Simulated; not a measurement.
Time series of an NVE run of Be2C (antifluorite type), cell Be64C32, with the crystal as the starting point [in the run: it stayed crystalline; density 2.42 g/cm³]. Level of theory: PBE (plane waves, PAW). Free energies are counted from the first row's. On the run's last frame a denser k-mesh moved the forces by 0.032 eV/Å rms, the static pressure by -0.73 GPa and the free energy by -41 meV/atom, which is about how far such values are converged.

```tsv
t (fs)	F − F0 (eV)	E_kin (eV)	P (GPa)	gap at the supercell's Γ (eV)
0.0	0.000	3.830	0.05	1.00
75.0	0.068	3.764	0.03	0.88
150.0	0.409	3.422	0.22	0.92
225.0	-0.076	3.907	0.04	0.97
300.0	0.105	3.724	0.04	0.91
375.0	0.200	3.631	0.10	0.91
450.0	0.165	3.665	0.11	0.93
525.0	-0.257	4.086	-0.04	0.97
600.0	0.437	3.394	0.06	0.94
675.0	-0.339	4.167	-0.31	0.98
750.0	0.460	3.371	0.29	0.97
825.0	-0.053	3.883	0.04	1.02
900.0	-0.355	4.183	-0.01	0.99
975.0	-0.013	3.842	0.19	1.02
1050.0	0.409	3.422	0.30	1.02
1125.0	-0.138	3.966	-0.21	0.99
1200.0	0.143	3.686	-0.09	0.93
1275.0	-0.081	3.909	-0.05	0.96
1350.0	0.202	3.627	0.09	0.89
1425.0	0.170	3.659	0.18	0.97
1500.0	0.012	3.817	0.02	0.96
1575.0	0.336	3.494	0.05	0.95
1650.0	0.298	3.532	0.31	1.00
1725.0	-0.233	4.060	0.08	0.98
1800.0	-0.133	3.961	0.07	0.95
1875.0	-0.121	3.948	0.04	0.97
1950.0	0.583	3.247	0.12	0.89
2025.0	0.076	3.752	-0.14	0.95
2100.0	0.540	3.290	0.23	0.93
2175.0	0.367	3.462	0.16	0.90
2250.0	-0.130	3.957	-0.10	0.90
2325.0	-0.090	3.917	-0.14	0.94
2400.0	-0.166	3.993	0.07	0.89
2475.0	0.123	3.705	0.06	0.89
2550.0	-0.276	4.102	-0.01	1.02
2625.0	0.077	3.750	0.14	1.00
2700.0	0.302	3.526	0.10	0.96
2775.0	0.176	3.651	-0.08	0.99
2850.0	0.078	3.748	-0.01	1.02
2925.0	-0.376	4.202	-0.13	1.02
3000.0	0.219	3.609	0.05	0.98
3075.0	0.293	3.534	0.21	1.01
3150.0	-0.325	4.150	0.00	0.98
3225.0	-0.116	3.943	0.09	0.97
3300.0	0.015	3.812	0.13	1.01
3375.0	-0.101	3.927	0.10	0.98
3450.0	0.326	3.501	0.19	0.92
3525.0	-0.035	3.862	-0.06	0.98
3600.0	0.317	3.510	-0.02	0.97
3675.0	0.245	3.581	-0.05	0.92
3750.0	-0.112	3.937	-0.02	0.93
3825.0	0.284	3.543	0.20	0.97
3900.0	-0.021	3.847	0.03	0.98
3975.0	-0.200	4.024	0.16	0.94
4050.0	-0.113	3.939	0.02	0.93
4125.0	-0.300	4.125	-0.14	0.90
4200.0	0.179	3.647	0.14	0.98
4275.0	0.039	3.787	0.15	0.98
4350.0	0.448	3.379	0.12	0.91
4425.0	0.531	3.296	0.15	0.95
4500.0	-0.223	4.047	-0.12	0.99
4575.0	0.073	3.752	0.04	0.94
4650.0	-0.103	3.928	0.17	0.92
4725.0	-0.027	3.851	0.13	0.99
4800.0	0.263	3.563	0.03	0.96
4875.0	0.220	3.607	-0.03	0.96
4950.0	0.140	3.685	0.10	0.89
```

### Question
Estimate the mean temperature and pressure of the run and judge its energy conservation.

### Answer
With 3N − 3 = 285 degrees of freedom, T = 2⟨E_kin⟩/((3N − 3)k_B) = 307 K over all steps; mean pressure 0.05 ± 0.01 GPa; F + E_kin drifts by -0.01 meV/atom per ps, negligible against the kinetic energy. The gap at the supercell's Γ point averages 0.96 eV.
